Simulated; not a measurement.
wurtzite GaN, (0001) cell, strained to GaN -2.0% (held in plane at the lattice of GaN strained by -2 %): strain -2.00 and -2.00 % in plane, +0.91 % along the normal after relaxing.

```xyz
4
Lattice="3.1538 0.0000 0.0000 -1.5769 2.7313 0.0000 0.0000 0.0000 5.2912" Properties=species:S:1:pos:R:3 pbc="T T T"
Ga     0.0000     1.8208     0.0110
N      0.0000     1.8208     1.9785
Ga     1.5769     0.9104     2.6565
N      1.5769     0.9104     4.6241
```

Values marked by level come from PBE (plane waves to 420 eV, PAW); r2SCAN (plane waves to 500 eV, PAW); PBE with spin-orbit coupling (plane waves to 420 eV, PAW); HSE06 (plane waves to 420 eV, PAW); HSE06 with spin-orbit coupling (plane waves to 420 eV, PAW). Geometries and values that name no level are of the first. Values not marked SOC have no spin–orbit coupling; PBE gaps are too small against experiment. Its k-point mesh 12×12×6, Fermi–Dirac width 0.01 eV. HSE06 ran on meshes of its own (9×9×4, 6×6×3); its edges and gaps are taken over the mesh and over extra points off it, mostly where PBE has its edges.

All levels ran on one geometry.

```csv
level,mesh,gap (eV),valence edge over the mean potential (eV),conduction edge (eV)
PBE,12×12×6,1.79,4.50,6.28
r2SCAN,12×12×6,2.20,4.22,6.42
HSE06,9×9×4,3.04,3.66,6.70
PBE+SOC,12×12×6,1.78,4.50,6.28
HSE06+SOC,6×6×3,3.04,3.67,6.71
```
